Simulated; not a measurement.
Several settings converged on the (110) slab of GaSb (cut from a parent of space group no. 216; 8 atoms in the cell)

```xyz
8
Lattice="6.1305 0.0000 0.0000 0.0000 4.3349 0.0000 0.0000 0.0000 20.5023" Properties=species:S:1:pos:R:3 pbc="T T T"
Ga     0.0000     1.0837     9.1674
Ga     3.0652     3.2512     7.0000
Ga     0.0000     1.0837    13.5023
Ga     3.0652     3.2512    11.3349
Sb     1.5326     1.0837     7.0000
Sb     4.5979     3.2512     9.1674
Sb     1.5326     1.0837    11.3349
Sb     4.5979     3.2512    13.5023
```

Base method: PBEsol, default PAW files made with PBE (plane waves).

Base settings: basis.ecutwfc = 30.9 Ry; kpoints.mp_grid.grid = 2 3 1; hamiltonian.xc = pbesol; hamiltonian.pseudopotentials = {kind: paw} (the program's default PAW files); scf.occupations.method = fermi_dirac; scf.occupations.width = 0.0015 Ry.

The count of work is k-points × plane waves × bands × iterations; it is no time. Core times come from one kind of shared machine, to one figure; runs under 30 s give none.

**The vacuum**

The mesh stays at the base's, so the ladder's end is converged at best in this setting alone.

Only quantities that move along the ladder and can be compared are tabulated; the gap is left out on so coarse a mesh.

| vacuum between outermost atoms (Å) | free energy less the last step's (meV/atom) | largest difference of a force vector from the last step's (eV/Å) | count of work / last |
|---|---|---|---|
| 3.0 | -84.27 | 1.501 | 0.23 |
| 4.0 | 2.32 | 0.322 | 0.32 |
| 5.0 | 6.95 | 0.099 | 0.32 |
| 6.0 | 2.41 | 0.036 | 0.34 |
| 7.0 | 0.65 | 0.012 | 0.37 |
| 8.0 | 0.16 | 0.004 | 0.40 |
| 10.0 | 0.01 | 0.000 | 0.45 |
| 12.0 | 0.00 | 0.000 | 0.51 |
| 14.0 | 0.00 | 0.000 | 0.56 |
| 17.0 | 0.00 | 0.000 | 0.64 |
| 20.0 | 0.00 | 0.000 | 0.73 |
| 25.0 | 0.00 | 0.000 | 0.86 |
| 30.0 | 0.00 | 0.000 | 1.0 |

Smallest vacuum between outermost atoms (Å) that holds the forces within 0.005 eV/Å of the last step, with all finer ones: 8.0, at 0.40 of the last step's count of work; the step before is off by 0.012 eV/Å.

Smallest vacuum between outermost atoms (Å) that holds the free energy within 1 meV/atom of the last step, with all finer ones: 7.0, at 0.37 of the last step's count of work; the step before is off by 2.4 meV/atom.

**The k-point mesh**

Only quantities that move along the ladder and can be compared are tabulated.

| kpoints.mp_grid.grid | free energy less the last step's (meV/atom) | largest difference of a force vector from the last step's (eV/Å) | count of work / last | core time / last (rough) |
|---|---|---|---|---|
| 1 2 1 | 149.88 | 0.601 | 0.047 | – |
| 2 2 1 | 156.64 | 0.357 | 0.094 | – |
| 2 3 1 | 47.83 | 0.098 | 0.083 | – |
| 3 4 1 | 17.20 | 0.061 | 0.12 | – |
| 4 5 1 | 5.39 | 0.033 | 0.19 | – |
| 4 6 1 | 1.75 | 0.021 | 0.25 | 0.2 |
| 5 7 1 | 0.75 | 0.013 | 0.25 | 0.3 |
| 6 8 1 | 0.39 | 0.005 | 0.42 | 0.4 |
| 7 9 1 | 0.25 | 0.003 | 0.42 | 0.4 |
| 8 10 1 | 0.07 | 0.002 | 0.62 | 0.6 |
| 9 12 1 | 0.02 | 0.000 | 0.73 | 0.7 |
| 10 14 1 | 0.00 | 0.000 | 1.0 | 1 |

Coarsest kpoints.mp_grid.grid that holds the forces within 0.01 eV/Å of the last step, with all finer ones: 6 8 1, at 0.42 of the last step's count of work and about 0.4 of the last step's time; the step before is off by 0.013 eV/Å.

Coarsest kpoints.mp_grid.grid that holds the free energy within 5 meV/atom of the last step, with all finer ones: 4 6 1, at 0.25 of the last step's count of work and about 0.2 of the last step's time; the step before is off by 5.4 meV/atom.

**The plane-wave cutoff**

The mesh stays at the base's, so the ladder's end is converged at best in this setting alone.

Only quantities that move along the ladder and can be compared are tabulated; the gap is left out on so coarse a mesh.

```tsv
basis.ecutwfc	free energy less the last step's (meV/atom)	largest difference of a force vector from the last step's (eV/Å)	count of work / last
15.4 Ry	6410.03	0.254	0.14
18.4 Ry	1210.72	0.045	0.18
21.7 Ry	141.35	0.036	0.23
26.1 Ry	4.89	0.002	0.28
30.9 Ry	1.44	0.000	0.36
37.1 Ry	0.24	0.000	0.46
46.3 Ry	0.09	0.000	0.65
61.7 Ry	0.00	0.000	1.0
```

Coarsest basis.ecutwfc that holds the forces within 0.01 eV/Å of the last step, with all finer ones: 26.1 Ry, at 0.28 of the last step's count of work; the step before is off by 0.036 eV/Å.

Coarsest basis.ecutwfc that holds the free energy within 0.5 meV/atom of the last step, with all finer ones: 37.1 Ry; the step before is off by 1.4 meV/atom.

On the base run: the starting cell has typed, rounded lattice constants, without a prior relaxation at this level. The slab is cut from that crystal, and its faces are unrelaxed. Its lattice was rescaled by up to half a per cent. In the base run, forces exceed 1 eV/Å.

Left out of this page: 1 run of the series outside the window shown, repeating another row's setting, or not comparable.

Keys are those of the program.
